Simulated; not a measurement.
The reference is SrTe in the rock salt structure (space group Fm-3m, No. 225; a = 6.6067 Å). Axes: x, y, z lie along the cube axes.

One thing is altered: biaxial strain +4.22 %, plane normal [111], relaxed out of plane (Cartesian); in-plane vectors clamped, the third vector and the atoms free.

Levels (PAW): PBEsol (420 eV, spin-orbit coupling left out); r2SCAN (500 eV, no spin-orbit coupling).

The geometry is relaxed with PBEsol.

- PBEsol electron mass: 1.3 mₑ along k, 0.25 mₑ across (at F)
- PBEsol band gap: 1.42 eV
- PBEsol hole mass: 0.18 mₑ out of plane, 0.52 mₑ in plane (at Γ)
- PBEsol gap character: indirect, Γ → F

Predict the electron mass, band gap, hole mass and gap character from r2SCAN.

The electron mass goes from 1.3 mₑ along k, 0.25 mₑ across (at F) to 1.2 mₑ along k, 0.26 mₑ across (at F); the band gap rises by 0.47 eV, from 1.42 eV to 1.89 eV; the hole mass changes from 0.18 mₑ out of plane, 0.52 mₑ in plane (at Γ) to 0.22 mₑ out of plane, 0.56 mₑ in plane (at Γ); the gap character stays indirect, Γ → F.

Single points use the geometry relaxed with PBEsol. With Te present, leaving out spin-orbit coupling can change the band edges. Masses are band curvatures over ±0.01 Å⁻¹ around the edge. Along k means along the line from Γ to the band edge. Whether these cells are dynamically stable was not tested. k-point labels follow each cell's own Brillouin zone.
